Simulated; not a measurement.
BP: response to strain

Start from BP in the zinc blende structure (space group F-43m, No. 216).

```yaml
crystal:
  lattice:
    - [0.00000, 2.27418, 2.27418]
    - [2.27418, 0.00000, 2.27418]
    - [2.27418, 2.27418, 0.00000]
  atoms:
    - { symbol: B, position: [0.00000, 0.00000, 0.00000] }
    - { symbol: P, position: [0.25000, 0.25000, 0.25000] }
```

Cartesian axes are those of the cell as printed.

Strains are applied to the cell and any free atomic positions relax; under biaxial strain the out-of-plane vector relaxes too.

Computed with DFT with PBE, PAW potentials and a 420 eV plane-wave cutoff, scalar-relativistic without spin-orbit coupling.

Base values:

```
Item       Result
--------  -------
Band gap  1.25 eV
```

### Question
The aim is a band gap between 0.85 eV and 0.92 eV. Which of these changes reaches it?
(A) biaxial strain −1.50 %, plane normal [001], relaxed out of plane
(B) biaxial strain +2.00 %, plane normal [001], relaxed out of plane
(C) biaxial strain +2.50 %, plane normal [001], relaxed out of plane
(D) biaxial strain +0.50 %, plane normal [001], relaxed out of plane

### Answer
B, biaxial strain +2.00 %, plane normal [001], relaxed out of plane. It gives 0.88 eV; biaxial strain +2.50 %, plane normal [001], relaxed out of plane gives 0.79 eV; biaxial strain +0.50 %, plane normal [001], relaxed out of plane gives 1.15 eV; biaxial strain −1.50 %, plane normal [001], relaxed out of plane gives 1.05 eV. Changes not listed may reach it too

Whether these cells are dynamically stable was not tested.
